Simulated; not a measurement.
Effect of biaxial strain −1.34 %, plane normal [110], relaxed out of plane on Yb

Take Yb in the fcc (Cu type) structure (space group Fm-3m, No. 225; a = 5.069 Å) as the base. Axes: x, y, z lie along the cube axes.

It is then changed as follows: compressive biaxial strain of 1.34 % in the plane normal to [110], as in epitaxy on a mismatched substrate; the out-of-plane cell vector and the atoms relax.

All numbers come from PBEsol, PAW, 420 eV (scalar-relativistic without spin-orbit coupling). Γ-centred 16×16×16 mesh, Fermi–Dirac width 0.05 eV.

- Volume per atom: 31.85 Å³ (base 32.57 Å³)
- Space group: Immm (No. 71) (base Fm-3m (No. 225))
- Shortest interatomic distance: 6.683 bohr (base 6.774 bohr)
- Energy relative to the base (free energy F): +1.9 meV/atom
- Pressure (mean of the normal stresses, compression positive): 0.5 GPa (base 0.0 GPa)
- Band gap: zero (base zero)
- Out-of-plane strain: +0.48 % (rough)
- Mean in-plane stress (compression positive): +0.7 GPa (rough)

The state of the 4f shell was not checked for lower solutions. Without a gap, meshes like the base's 16×16×16 leave anisotropic stresses uncertain by several tenths of a GPa, and small strain energies with them. Stability against distortions was not tested. Seeded moments were not kept for the base. The final runs are not spin-polarised.
